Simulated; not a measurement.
```yaml
crystal:
  lattice:
    - [3.74644, 0.00000, 0.00000]
    - [-1.87322, 3.24452, 0.00000]
    - [0.00000, 0.00000, 6.53816]
  atoms:
    - { symbol: Ba, position: [0.33333, 0.66667, 0.25000] }
    - { symbol: Ba, position: [0.66667, 0.33333, 0.75000] }
    - { symbol: O, position: [0.00000, 0.00000, 0.50000] }
    - { symbol: O, position: [0.00000, 0.00000, 0.00000] }
```

The numbers are results of PBEsol, rigid bands (plane waves, PAW, scalar-relativistic), not measurements. How the cell was made: cell and atoms relaxed with PBEsol.

Task: What conductivity effective mass do dilute electrons have at 300 K?

Result: 0.61 (x), 0.61 (y), 0.46 (z) mₑ.

Task: What conductivity effective mass do dilute holes have at 300 K?

Result: 1.61 (x), 1.61 (y), 0.80 (z) mₑ.

Task: And the band gap?

Result: 2.44 eV at this level; semilocal functionals usually fall short of the measured gap.

Rigid bands, one relaxation time for all states, no polarons. Spin-orbit coupling is left out; where it splits the top of the valence band it changes the hole mass and lowers the gap by about a third of the splitting.

BaO (P6_3/mmc) is not the form stable at room temperature and pressure; it is a metastable, high-pressure, high- or low-temperature or hypothetical form.
